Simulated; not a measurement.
## hcp Hf (0 0 1) on wurtzite ZnO (1 0 0) (film strained to the substrate, faces as cut)

A periodic stack without vacuum, hcp Hf (0 0 1) on wurtzite ZnO (1 0 0) (film strained to the substrate, faces as cut): substrate slab Zn10O10, film Hf8, surface cells [[0, 1], [-1, 0]] and [[-1, 1], [-1, -1]], film strained by -4.6 and +2.3 %, faces OZn/OZn and Hf/Hf as cut (like faces can put a slab off its formula).

The start was prepared with a machine-learned potential, and the result is one local minimum, with the in-plane cell held and forces under 0.04 eV/Å; the film has not kept its (0 0 1) layers: the eight Hf atoms now lie at eight different heights instead of in flat close-packed planes, so the film's name, plane and strains describe the start, not the relaxed film.

All values below come from PBE (plane waves to 420 eV, PAW). Spin–orbit coupling is left out; the runs are not spin-polarised; PBE gaps are too small against experiment. Its k-point mesh 6×10×1, Fermi–Dirac width 0.05 eV.

| Quantity | Result |
|---|---|
| interface area | 17.4 Å² |
| period | 25.56 Å |
| gaps between the outermost planes at the two interfaces | 0.85 and 1.46 Å |
| Hf–Zn contacts across the interfaces within 1.22 times the sum of covalent radii | 11, mean 3.13 Å |
| Hf–O contacts across the interfaces within 1.22 times the sum of covalent radii | 3, mean 1.98 Å |

```
CELL_PARAMETERS angstrom
      5.29371    -0.00025     0.03374
     -0.00026     3.27875     0.07122
     -0.27675     1.91949    25.60340
ATOMIC_POSITIONS crystal
  Zn 0.47122 0.32796 0.03911
  Zn 0.01030 0.25814 0.12350
  O  0.86300 0.31482 0.05325
  O  0.38642 0.26528 0.11507
  Zn 0.51113 0.73620 0.15355
  Zn 0.01317 0.67476 0.23274
  O  0.88792 0.73142 0.15913
  O  0.39192 0.67920 0.22815
  Zn 0.51349 0.15102 0.26553
  Zn 0.01551 0.08896 0.34336
  O  0.89214 0.14687 0.26954
  O  0.39450 0.09560 0.34022
  Zn 0.51913 0.56897 0.37579
  Zn 0.02026 0.49811 0.45573
  O  0.89701 0.55973 0.38144
  O  0.39790 0.51897 0.45096
  Zn 0.53091 0.99535 0.48288
  Zn 0.93700 0.87436 0.57294
  O  0.90196 0.96752 0.49371
  O  0.42140 0.98964 0.55969
  Hf 0.93080 0.22623 0.66701
  Hf 0.42891 0.45060 0.60622
  Hf 0.43277 0.03987 0.72563
  Hf 0.92972 0.55100 0.76970
  Hf 0.93793 0.97301 0.87540
  Hf 0.42877 0.48838 0.83563
  Hf 0.44019 0.90758 0.93889
  Hf 0.96266 0.38018 0.98190
```
